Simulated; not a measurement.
A structure of HfS2 on HfS2 (HfS2 octahedral (1T); facing atoms over hollows or bridges) off equilibrium:

```yaml
crystal:
  lattice:
    - [3.61773, 0.00000, 0.00000]
    - [-1.80887, 3.13305, 0.00000]
    - [0.00000, 0.00000, 27.10000]
  atoms:
    - { symbol: S, position: [0.66667, 0.33333, 0.33210] }
    - { symbol: Hf, position: [0.00000, 0.00000, 0.38561] }
    - { symbol: S, position: [0.33333, 0.66667, 0.43911] }
    - { symbol: S, position: [0.66667, 0.33333, 0.56089] }
    - { symbol: Hf, position: [0.33333, 0.66667, 0.61439] }
    - { symbol: S, position: [0.00000, 0.00000, 0.66790] }
```

All values below come from PBE+D3(BJ) (plane waves to 420 eV, PAW). No spin–orbit coupling. Its k-point mesh 9×9×1, Fermi–Dirac width 0.01 eV. A dipole correction is on.

**Question.** What forces act on the atoms (eV/Å, in the order given)?

**Answer.** 
```json
[
 {"atom": "S1", "Fx": "0.000", "Fy": "0.000", "Fz": "-0.061"},
 {"atom": "Hf2", "Fx": "0.000", "Fy": "0.000", "Fz": "0.047"},
 {"atom": "S3", "Fx": "0.000", "Fy": "0.000", "Fz": "0.111"},
 {"atom": "S4", "Fx": "0.000", "Fy": "0.000", "Fz": "-0.111"},
 {"atom": "Hf5", "Fx": "0.000", "Fy": "0.000", "Fz": "-0.045"},
 {"atom": "S6", "Fx": "0.000", "Fy": "0.000", "Fz": "0.058"}
]
```
